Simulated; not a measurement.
Band offsets of GaAs less GaP at a (10-10) junction, both in the wurtzite type (GaP and GaAs held in this type, which need not be the stable form) on the lattice of GaAs, plain interfaces, from a 4/4 superlattice relaxed at PBE. Every level ran on that geometry; hybrids on coarser meshes.

Methods: PBE (plane waves to 420 eV, PAW); HSE06 (plane waves to 420 eV, PAW); HSE06 with spin-orbit coupling (plane waves to 420 eV, PAW). Geometries and values that name no level are of the first. Values not marked SOC have no spin–orbit coupling; PBE gaps are too small against experiment. Its k-point mesh 8×5×1, Fermi–Dirac width 0.01 eV. HSE06 ran on meshes of its own (5×3×3, 4×3×1, 4×3×3); its edges and gaps are taken over the mesh and over extra points off it, mostly where PBE has its edges.

```json
[
 {"level": "PBE", "valence offset (eV)": "+0.21", "conduction offset (eV)": "–", "alignment": "–"},
 {"level": "HSE06 edges, PBE line-up", "valence offset (eV)": "…", "conduction offset (eV)": "…", "alignment": "–"},
 {"level": "HSE06", "valence offset (eV)": "…", "conduction offset (eV)": "…", "alignment": "–"},
 {"level": "HSE06+SOC", "valence offset (eV)": "…", "conduction offset (eV)": "…", "alignment": "–"}
]
```

**Question.** Fill in the missing entries.

**Answer.** 
- HSE06 edges, PBE line-up, valence offset (eV): +0.23
- HSE06 edges, PBE line-up, conduction offset (eV): -0.35
- HSE06, valence offset (eV): +0.27
- HSE06, conduction offset (eV): -0.30
- HSE06+SOC, valence offset (eV): +0.38
- HSE06+SOC, conduction offset (eV): -0.30

Against the last row, PBE's valence offset differs by -0.17 eV (PBE less that row).
